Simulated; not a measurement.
# A constructed model of the (111) surface of fcc Ir, a pseudomorphic layer of Re in the other hollow (bottom of the slab: a bare face, its two planes held)

Computed with PBE (plane waves to 420 eV, PAW).

Model: 7-atom slab, 13.8 Å thick at the start with caps and adatoms (thin: gaps and levels are the slab's own), 16x16x1 mesh, Fermi-Dirac 0.1 eV, dipole correction, 2 atoms held, the rest relaxed; start symmetry kept, larger cells not searched; no spin, no spin-orbit, no U. In PBE it is, or lies within 0.01 eV a 1x1 cell of, the lowest of the 2 structures of its composition computed so far; subsurface sites and larger cells were not tried.

The work function of the top face is 5.42 eV, the energy released by relaxation comes out as 0.74 eV and the cost comes out as very roughly 3 core-minutes.
